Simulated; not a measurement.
**Ag2O, response to strain**

The parent structure is Ag2O (space group Pn-3m, No. 224; a = 4.812 Å). Axes: x, y, z lie along the cube axes.

Strains are applied to the cell and any free atomic positions relax.

The values are results of PBE, without spin-orbit coupling, not measurements.

Notes on the quantities. energy relative to the base: free energy F.

| change | shortest interatomic distance | largest internal atomic displacement | energy relative to the base |
|---|---|---|---|
| base | 2.084 Å | – | 0 meV/atom |
| tensor shear ε_xy = +2.00 % | 2.082 Å | 0.043 Å | +0.1 meV/atom |
| tensor shear ε_xy = +0.33 % | 2.083 Å | – | 0.0 meV/atom |
| tensor shear ε_xy = +0.67 % | 2.083 Å | 0.014 Å | 0.0 meV/atom |
| tensor shear ε_xy = +1.33 % | 2.082 Å | 0.029 Å | 0.0 meV/atom |
| tensor shear ε_xy = +1.67 % | 2.082 Å | 0.036 Å | +0.1 meV/atom |
| tensor shear ε_xy = +1.00 % | 2.083 Å | 0.022 Å | 0.0 meV/atom |

A case with no gap was solved on a k-mesh chosen for an insulator, which is coarse for it. No phonon test of stability was made. No Hubbard U is applied, and correlation can decide whether such a compound is a metal. All final runs are without spin polarisation.
